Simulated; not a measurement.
Start from AlP in the zinc blende structure (space group F-43m, No. 216; a = 5.479 Å). Axes: x, y, z lie along the cube axes.

Calculations: plane-wave PAW DFT at the r2SCAN level (unnamed code 500 eV), no spin-orbit coupling.

Before the change:

- Valence-band top at Γ = 0.00, 0.00, 0.00 eV
- Smallest direct gap = 3.91 eV

It is then changed as follows: uniaxial strain ε_xx = −0.62 %, all other strain components held at zero, atoms relaxed at fixed cell.

### Question
Estimate the effect on the valence-band top at Γ and smallest direct gap.

### Answer
The valence-band top at Γ (three highest levels, from the VBM) changes from 0.00, 0.00, 0.00 eV to 0.00, -0.03, -0.03 eV; the smallest direct gap grows by 0.036 eV, from 3.91 eV to 3.94 eV.

Whether these cells are dynamically stable was not tested.
